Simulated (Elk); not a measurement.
A self-consistent single point of ZnS (R3m, 2 atoms in the cell) with Elk.

Computed with PBE, all-electron FP-LAPW, Elk's shipped species files, APW+lo basis with extra local orbitals in Elk.

```
ZnS
1.0
    0.00000     2.71853     2.71853
    2.71853     0.00000     2.71853
    2.71853     2.71853     0.00000
Zn S
1 1
Direct
  0.00531   0.00531   0.00531
  0.25000   0.25000   0.25000
```

Reference input (self-consistent single point, DFT, PBE, all-electron FP-LAPW, Elk's shipped species files, APW+lo basis with extra local orbitals): xctype = 20; rgkmax = 7.5; swidth = 0.000734986 Ha; ngridk = 4 4 4; gmaxvr = 16 1/bohr; nxlo = 2; lorbcnd = true; rmtscf = 0.89; lmaxi = 3; maxscl = 100. This run's input differs from it in these lines:

```diff
@@ -48,3 +48,3 @@
 ngridk
-  4 4 4
+  8 8 8
```

The program printed (abridged):

```
│ Self-consistent loop started │
│ Loop number : 1 │
 total energy                :     -2196.12506193
│ Loop number : 2 │
 total energy                :     -2196.22860328
RMS change in Kohn-Sham potential (target) :   0.3360646904     (  0.1000000000E-05)
Absolute change in total energy (target)   :   0.1035413502     (  0.1000000000E-03)
│ Loop number : 3 │
 total energy                :     -2196.03200113
RMS change in Kohn-Sham potential (target) :   0.3279954366     (  0.1000000000E-05)
Absolute change in total energy (target)   :   0.1707168151     (  0.1000000000E-03)
│ Loop number : 4 │
   [... lines left out ...]
Absolute change in total energy (target)   :   0.8209984499E-03 (  0.1000000000E-03)
│ Loop number : 13 │
 total energy                :     -2195.48257477
RMS change in Kohn-Sham potential (target) :   0.8062952399E-06 (  0.1000000000E-05)
Absolute change in total energy (target)   :   0.2509869923E-03 (  0.1000000000E-03)
│ Loop number : 14 │
 total energy                :     -2195.48255331
RMS change in Kohn-Sham potential (target) :   0.1783462436E-06 (  0.1000000000E-05)
Absolute change in total energy (target)   :   0.8420909944E-04 (  0.1000000000E-03)
Convergence targets achieved

│ Loop number : 15 │

Energies :
 Fermi                       :     0.148059302322
 total energy                :     -2195.48254973

Density of states at Fermi energy :   0.1360567820E-06
 (states/Hartree/unit cell)

Estimated indirect band gap :   0.7084722875E-01
 from k-point      1 to k-point      1
Estimated direct band gap   :   0.7084722875E-01
 at k-point      1

Charges :
 core                        :    22.00000000
 valence                     :    24.00000000
 interstitial                :    3.827932813
 muffin-tins (core leakage)
  species :    1 (Zn)
   atom    1                 :    28.40585690     (  0.3945194273E-03)
  species :    2 (S)
   atom    1                 :    13.76621028     (  0.3467176086E-03)
 total in muffin-tins        :    42.17206719
 total calculated charge     :    45.98935114
 total charge                :    46.00000000
 error                       :   0.1064885926E-01

│ Self-consistent loop stopped │
```

The run converged in 15 iterations. The count includes the last loop, which Elk runs after its targets are met. Against the reference run the free energy drops by 23.6 meV/atom and the gap on the mesh goes from 1.918 to 1.928 eV.

The starting cell has typed, rounded lattice constants, without a prior relaxation at this level. Its lattice was rescaled by up to half a per cent. One atom was moved a little off its site on purpose. Values depend on the basis (sphere radii, cutoffs, local orbitals), which need not be converged.
